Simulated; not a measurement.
The starting structures come from a database of crystals and need not be the phases stable at ambient conditions.

Given:

```
CdTe
1.0
    4.67575     0.00000     0.00000
    2.29233     4.07528     0.00000
    0.00000     0.00000     7.63690
Cd Te
2 2
Direct
  0.15153   0.15153   0.00017
  0.84847   0.84847   0.50017
  0.81781   0.81781   0.12483
  0.18219   0.18219   0.62483
```

Space group of this cell: Cmc2_1. The cell is taken as given; by r2SCAN its mean pressure is -1.2 GPa.

These are r2SCAN (plane waves, PAW) values and carry that method's errors.

The current runs along the normal of the first two printed vectors; no spin-orbit coupling. Scaled by the factor s: both lengths across the current (ions clamped). Meshes 8×8×4 and 8×8 across the current in all rows.

```json
[
 {"s": "0.98", "mean pressure (GPa)": "0.3", "band gap (eV)": "1.22"},
 {"s": "1.00", "mean pressure (GPa)": "-1.2", "band gap (eV)": "1.11"},
 {"s": "1.02", "mean pressure (GPa)": "-2.4", "band gap (eV)": "?"}
]
```

Q: Take the slope of the band gap against ln s from the two given rows, extrapolate to s = 1.02, and say what the run there gives.

A: Slope = (1.22 − 1.11) / ln 0.98 = -5.44 eV. The line gives 1.11 + (-5.44) × ln 1.02 = 1.00 eV. The run gives 0.98 eV, slightly under the line. The miss is too close to the rounding of the printed gaps to give a reliable curvature.
